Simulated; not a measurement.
Cohesive energy of Si (model structure, P-43m, No. 215, 7 atoms in the cell) at several levels of theory

No measured value is used here. From the same model structure, LDA and PBEsol relaxed into a denser arrangement of the atoms than the other levels did, with the same space group but different bonding, so the rows compare two structures as well as functionals.

```csv
level (code),value (eV/atom),cell (Å³/atom)
LDA,(withheld),17.37
PBE,4.15,21.16
PBEsol,(withheld),17.62
PBE-D3(BJ),4.52,20.33
r²SCAN,4.21,21.18
r²SCAN+rVV10,4.36,20.86
```

**Question.** What belongs in the gaps?

**Answer.** 
- LDA, value (eV/atom): 4.94
- PBEsol, value (eV/atom): 4.59

Free atoms are spin-polarised, in the lowest state found; at levels without +SOC their spin–orbit coupling is left out.  Each level is taken at its own relaxed cell. Cutoffs differ between the levels. The program's density-functional and Hartree–Fock values are scalar-relativistic unless marked +SOC, with PAW data made under PBE.

A model structure was made by putting elements into a prototype or built by hand; it is no filed structure, need not be a known phase, and can be a saddle point held by its symmetry.
